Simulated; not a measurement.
A structure of rock-salt ZrN (1 1 1) on wurtzite AlN (0 0 1) (film strained to the substrate, started from cuts of the bulks and a machine-learned relaxation; slabs Al6N6 and N4Zr4, which can lie off the formulas) off equilibrium:

```xyz
20
Lattice="3.1303 0.0000 0.0212 1.5651 2.7109 -0.0490 1.3495 -0.7984 26.9327" Properties=species:S:1:pos:R:3 pbc="T T T"
Al     1.5968     1.0359     1.7867
Al     3.1590     1.9254     4.2946
N      1.5973     1.0110     3.6810
N      3.1656     1.9271     1.1752
Al     1.5821     1.0601     6.8071
Al     3.1278     2.0048     9.2980
N      1.5668     1.0883     8.6995
N      3.1513     1.9513     6.1816
Al     1.5514     1.1401    11.8098
Al     3.0938     2.1358    14.3055
N      1.5334     1.2168    13.7136
N      3.1204     2.0301    11.1983
N      1.4747    -0.5126    16.2519
N      3.0104     0.4665    18.8843
N      4.5503     1.4221    21.6806
N      4.5326    -0.3760    24.5472
Zr     4.5933     1.3238    17.3874
Zr     4.5620    -0.4042    20.3204
Zr     2.9747     0.5243    23.0742
Zr     4.5253     1.4291    25.8093
```

Calculation: PBE (plane waves to 420 eV, PAW). Spin–orbit coupling is left out; the runs are not spin-polarised. Its k-point mesh 11×11×1, Fermi–Dirac width 0.05 eV.

**Question.** What forces act on the atoms (eV/Å, in the order given), and what is the pressure?

**Answer.** 
```tsv
atom	Fx	Fy	Fz
Al1	0.018	0.061	-0.392
Al2	-0.003	0.024	-0.530
N3	-0.015	0.067	0.448
N4	0.017	0.069	-0.819
Al5	-0.007	-0.011	-0.322
Al6	0.013	-0.013	-0.098
N7	0.003	0.012	0.200
N8	-0.011	0.022	0.390
Al9	-0.018	0.068	0.032
Al10	-0.031	-0.018	0.164
N11	-0.012	-0.031	-0.006
N12	-0.007	0.051	0.021
N13	-0.005	0.041	0.778
N14	0.016	-0.073	-0.519
N15	0.016	-0.127	-0.044
N16	-0.002	0.085	-0.941
Zr17	0.010	0.012	0.372
Zr18	0.013	-0.070	-0.312
Zr19	0.008	0.025	0.535
Zr20	-0.007	-0.193	1.043
```

Pressure: 2.77 GPa.
